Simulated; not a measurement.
Tetragonal HfO2 (model structure) (like a known high-temperature phase): properties by level of theory

```
level (code)         lattice parameter a (Å)  c axis length (Å)
-------------------  -----------------------  -----------------
PBE                               ?                  ?
PBEsol                        3.567              5.165
PBE-D3(BJ)                    3.588                  ?
PBE-D4                        3.589              5.223
rVV10                             ?              5.274
HSE06                         3.576              5.184
```

Task: Some entries are withheld; supply them.

Result: 
- PBE, lattice parameter a (Å): 3.604
- PBE, c axis length (Å): 5.264
- PBE-D3(BJ), c axis length (Å): 5.212
- rVV10, lattice parameter a (Å): 3.619

The program's density-functional and Hartree–Fock values are scalar-relativistic unless marked +SOC, with PAW data made under PBE.

A model structure was made by putting elements into a prototype or built by hand; it is no filed structure, need not be a known phase, and can be a saddle point held by its symmetry.
